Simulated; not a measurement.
## HfS2: response to strain

Consider HfS2 in the CdI2 type structure (space group P-3m1, No. 164; layered, stacked along the Cartesian z axis).

```xyz
3
Lattice="3.5475 0.0000 0.0000 -1.7737 3.0722 0.0000 0.0000 0.0000 5.5768" Properties=species:S:1:pos:R:3 pbc="T T T"
Hf     0.0000     0.0000     0.0000
S      1.7737     1.0241     1.4606
S      0.0000     2.0481     4.1163
```

Cartesian axes are those of the cell as printed.

Strains are applied to the cell and any free atomic positions relax.

Method: PBEsol-D3(BJ), no spin-orbit coupling.

Candidates:
(a) uniaxial strain ε_xx = +2.50 %
(b) uniaxial strain ε_xx = −0.50 %
(c) uniaxial strain ε_xx = +1.00 %

For the base:

```
Item        Value
--------  -------
Band gap  0.45 eV
```

Q: Order them by band gap, lowest first.

A: (b) uniaxial strain ε_xx = −0.50 % (0.41 eV), (c) uniaxial strain ε_xx = +1.00 % (0.49 eV), (a) uniaxial strain ε_xx = +2.50 % (0.54 eV)

With Hf present, leaving out spin-orbit coupling can change the band edges. Stability against distortions was not tested.
